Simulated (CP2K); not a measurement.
Worked example: self-consistent single point of black phosphorus (Cmce, lowered to Cm by one displaced atom; 4 atoms in the cell) in CP2K.

Method of the run: PBE, GPW, DZVP-MOLOPT-SR-GTH basis, GTH-PBE potentials (GTH_POTENTIALS) (CP2K).

The change in words: 1 x 1 x 1 supercell, one P atom moved by 0.02 angstrom along z. Reference geometry:
```
P
1.0
    5.46767     0.00000     0.00000
   -4.47576     3.14053     0.00000
    0.00000     0.00000     4.35810
P
4
Direct
  0.10170   0.89830   0.91940
  0.39830   0.60170   0.41940
  0.60170   0.39830   0.58060
  0.89830   0.10170   0.08060
```

Reference input (self-consistent single point, DFT PBE, GPW, DZVP-MOLOPT-SR-GTH basis, GTH-PBE potentials (GTH_POTENTIALS)): CUTOFF = 400 Ry; REL_CUTOFF = 60 Ry; SMEAR/METHOD = FERMI_DIRAC; ELECTRONIC_TEMPERATURE = 580.23 K; KPOINTS/SCHEME = MONKHORST-PACK 4 4 3; GAMMA_CENTERED = T; XC_FUNCTIONAL = PBE; P/BASIS_SET = DZVP-MOLOPT-SR-GTH-q5; P/POTENTIAL = GTH-PBE-q5; METHOD = GPW; EPS_DEFAULT = 1e-10; NGRIDS = 5. This run's input differs from it in these lines:

```diff
@@ -71,3 +71,3 @@
       P        0.10170000     0.89830000     0.91940000
-      P        0.39830000     0.60170000     0.41940000
+      P        0.39830000     0.60170000     0.42398900
       P        0.60170000     0.39830000     0.58060000
```

Log, with long lists cut:

```
 SCF WAVEFUNCTION OPTIMIZATION

  Step     Update method      Time    Convergence         Total energy    Change
     1 NoMix/Diag. 0.20E+00      -     0.53984441       -26.6916007160 -2.67E+01
     2 Broy./Diag. 0.20E+00      -     0.00319655       -26.2284330643  4.63E-01
     3 Broy./Diag. 0.20E+00      -     0.01604744       -26.2488507474 -2.04E-02
     4 Broy./Diag. 0.20E+00      -     0.00046033       -26.3231858253 -7.43E-02
     5 Broy./Diag. 0.20E+00      -     0.00153500       -26.3485362025 -2.54E-02
     6 Broy./Diag. 0.20E+00      -     0.00024751       -26.3517859359 -3.25E-03
   [... 6 lines left out ...]
    13 Broy./Diag. 0.20E+00      -     0.00000133       -26.3512388573  8.46E-06
    14 Broy./Diag. 0.20E+00      -     0.00000031       -26.3512366992  2.16E-06
    15 Broy./Diag. 0.20E+00      -     0.00000012       -26.3512364033  2.96E-07
    16 Broy./Diag. 0.20E+00      -     0.00000002       -26.3512367274 -3.24E-07
  *** SCF run converged in    16 steps ***

  Overlap energy of the core charge distribution:               0.00000000017971
  Self energy of the core charge distribution:                -65.60343994741353
  Core Hamiltonian energy:                                     14.28200681490776
  Hartree energy:                                              31.73257332399134
  Exchange-correlation energy:                                 -6.76233043925456
  Electronic entropic energy:                                  -0.00004647979898
  Fermi energy:                                                 0.24760835710629

  Total energy:                                               -26.35123672738233
  Total energy (extrapolated to T->0):                        -26.35121348748284

                     Mulliken Population Analysis

   [... lines left out ...]

 STRESS| Analytical stress tensor [bar]
 STRESS|                        x                   y                   z
 STRESS|      x        4.46525594803E+04   1.35500722649E+03   2.24588004705E+03
 STRESS|      y        1.35500722649E+03   4.85146618046E+04  -7.09318085531E+02
 STRESS|      z        2.24588004705E+03  -7.09318085531E+02   2.03974305974E+04
 STRESS| 1/3 Trace                                             3.78548839608E+04
```

The run converged in 16 iterations. Against the reference run the free energy hardly moves (within 1 meV/atom), the pressure goes from 4.01 to 3.79 GPa, the largest force goes from 0.287 to 0.335 eV/Å and the gap on the mesh goes from 0.361 to 0.345 eV.

The starting cell has typed, rounded lattice constants, without a prior relaxation at this level. Its lattice was rescaled by up to half a per cent. For this run, on top of that: 1 x 1 x 1 supercell, one P atom moved by 0.02 angstrom along z. Values carry the incompleteness of an atom-centred basis. With a pressure of about 4 GPa the cell is away from its equilibrium volume at this level.
